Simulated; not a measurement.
Consider Nb in the bcc (W type) structure (space group Im-3m, No. 229).

```
CELL_PARAMETERS angstrom
     -1.65135     1.65135     1.65135
      1.65135    -1.65135     1.65135
      1.65135     1.65135    -1.65135
ATOMIC_POSITIONS crystal
  Nb 0.00000 0.00000 0.00000
```

The other end (x = 1) is Y in the bcc (W type) structure (space group Im-3m, No. 229; the high-temperature phase of Y, which is hcp at ambient conditions): 33.62 Å³/atom, gap zero.

Calculations: r2SCAN (plane waves to 500 eV, PAW, without spin-orbit coupling).

Y replaces a fraction x of Nb; each row is one arrangement (x, atoms in the cell, starting space group or random), fully relaxed.

One change was made to it. Results:

The mixing energy amounts to +0.39 eV/atom (to 0.01 eV only: unlike meshes or grids) (against bcc Nb and bcc Y); the volume per atom goes up by 5.234 Å³ to 23.25 Å³.

Problem. Which change produced these results?
(A) x(Y) = 0.25, 4 atoms, Cmmm
(B) x(Y) = 0.75, 4 atoms, P2/m
(C) x(Y) = 0.75, 4 atoms, Cmmm
(D) x(Y) = 0.5, 4 atoms, Cmme
(E) x(Y) = 0.5, 2 atoms, Cmmm

Solution. E, x(Y) = 0.5, 2 atoms, Cmmm. For comparison, the mixing energy in the other runs: x(Y) = 0.75, 4 atoms, P2/m gives +0.24 eV/atom; x(Y) = 0.25, 4 atoms, Cmmm gives +0.24 eV/atom; x(Y) = 0.75, 4 atoms, Cmmm gives +0.19 eV/atom; x(Y) = 0.5, 4 atoms, Cmme gives +0.24 eV/atom.

These are small ordered cells, not random alloys; other orderings at the same x differ. Whether these cells are dynamically stable was not tested. All final runs are without spin polarisation. Y has a high density of states at the Fermi level and may be magnetic at this level. Some cells changed shape so far that they are no longer bcc-like: x(Y) = 0.5, 2 atoms, Cmmm (the answer) and x(Y) = 0.75, 4 atoms, Cmmm both relaxed to tetragonal P4/mmm, and x(Y) = 0.75, 4 atoms, P2/m relaxed to Pmmm.

The program is a first-principles code.
